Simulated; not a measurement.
```yaml
crystal:
  lattice:
    - [-0.00589, 4.35063, 4.34939]
    - [4.34350, 0.00000, 4.34350]
    - [4.35898, 4.36023, -0.01548]
  atoms:
    - { symbol: Ta, position: [0.97875, 0.00814, 0.00496] }
    - { symbol: Al, position: [0.00089, 0.99941, 0.49971] }
    - { symbol: Ta, position: [0.99640, 0.50082, 0.00195] }
    - { symbol: Al, position: [0.00089, 0.49998, 0.49971] }
    - { symbol: Ta, position: [0.50420, 0.99952, 0.00083] }
    - { symbol: Al, position: [0.49665, 0.00165, 0.50006] }
    - { symbol: Ta, position: [0.50420, 0.49545, 0.00083] }
    - { symbol: Ta, position: [0.51863, 0.49448, 0.49241] }
    - { symbol: C, position: [0.24697, 0.24580, 0.26142] }
    - { symbol: N, position: [0.24961, 0.25036, 0.73621] }
    - { symbol: N, position: [0.23870, 0.74780, 0.26569] }
    - { symbol: N, position: [0.24961, 0.76383, 0.73621] }
    - { symbol: C, position: [0.74983, 0.24003, 0.25995] }
    - { symbol: C, position: [0.76090, 0.24937, 0.74036] }
    - { symbol: C, position: [0.74983, 0.75019, 0.25995] }
    - { symbol: C, position: [0.75391, 0.75318, 0.73973] }
```

Level of theory: r2SCAN (plane waves to 500 eV, PAW). No spin–orbit coupling; the runs are not spin-polarised. Its k-point mesh 6×6×6, Fermi–Dirac width 0.05 eV.

### Question
Give the composition and order of this alloy cell, and its volume and bond lengths.

### Answer
A 16-atom cell of (Ta,Al)(N,C) started in the rock salt structure, site fractions Ta 0.625, Al 0.375, N 0.375, C 0.625, short-range order -0.07 in the first shell of the mixed sites (0 is random, a negative value favours unlike neighbours), space group Cm at the end.
The volume per atom is 10.32 Å³, the C–Ta bonds is 2.179 Å on average, from 2.107 to 2.222 (18) and the N–Ta bonds is 2.246 Å on average, from 2.212 to 2.268 (12). The Al–C bonds is 2.142 Å on average, from 2.127 to 2.165 (12) and the Al–N bonds is 2.114 Å on average, from 2.112 to 2.115 (6). Each metal atom keeps six C or N neighbours, so the relaxed cell is still a rock salt structure, slightly distorted.
